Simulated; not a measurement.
Base system: ZnCu2SnS4 (space group I-4, No. 82; a = 5.4145 Å, c = 10.8227 Å). Axes: x, y, z lie along a, b, c of the conventional cell.

The values are results of r2SCAN (PAW; 500 eV plane waves; spin-orbit coupling left out), earlier PAW set, not measurements.

One thing is altered: the cell is scaled by 1.0071 in all directions; the atoms relax in the strained cell.

**Question.** Predict the stress tensor and what it implies for the stiffness.

**Answer.** Stress of the strained cell less that of the base (GPa, compression positive):
```
  -1.55    0.00    0.00
   0.00   -1.55    0.00
   0.00    0.00   -1.56
```

Then B = −ΔP/(ΔV/V₀) with ΔV/V₀ = 0.0215 gives secant stiffness values (nonlinear terms included at this strain): B (at held cell shape, above the free-shape value) ≈ 73 GPa.

Whether these cells are dynamically stable was not tested. The final runs are not spin-polarised.
